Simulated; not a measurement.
The reference is CdS in the zinc blende structure (space group F-43m, No. 216; a = 5.927 Å).

Now apply this change: cell and atoms relaxed at a pressure of 7 GPa.

Levels (PAW): PBE (420 eV, scalar-relativistic without spin-orbit coupling); r2SCAN (500 eV, no spin-orbit coupling).

The geometry is relaxed with PBE.

- PBE gap character = direct at Γ
- PBE band gap = 1.26 eV
- PBE electron mass = 0.13 mₑ (at Γ)

Q: Predict the gap character, band gap and electron mass from r2SCAN.

A: The gap character is still direct at Γ; the band gap increases by 0.46 eV (1.26 eV → 1.72 eV); the electron mass changes from 0.13 mₑ (at Γ) to 0.16 mₑ (at Γ).

Single points use the geometry relaxed with PBE. Their cutoffs differ, which shifts pressures a little. Load acts through the strain it causes; cell and atoms are relaxed under it. Masses are band curvatures over ±0.01 Å⁻¹ around the edge. Whether these cells are dynamically stable was not tested. Tetrahedral semiconductors of this kind turn to denser phases somewhere between about 1 and 50 GPa; those were not computed, so compressed cells here can lie past the real transition.
